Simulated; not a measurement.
Take KCl in the rock salt structure (space group Fm-3m, No. 225; a = 6.381 Å) as the base. Axes: x, y, z lie along the cube axes.

The values are results of PBE (PAW, scalar-relativistic without spin-orbit coupling), not measurements.

The change: an isotropic linear strain of −2.50 %, atoms relaxed at fixed cell.

Task: Predict the stress tensor and what it implies for the stiffness.

Result: Stress of the strained cell less that of the base (GPa, compression positive):
```
   1.48    0.00    0.00
   0.00    1.48    0.00
   0.00    0.00    1.48
```

Then B = −ΔP/(ΔV/V₀) with ΔV/V₀ = -0.0731 gives secant stiffness values (nonlinear terms included at this strain): B ≈ 20 GPa.

As a check, the harmonic strain energy −½ V₀ Δσ:ε is 11 meV/atom; the computed energy rise is 10 meV/atom.

Stability against distortions was not tested.
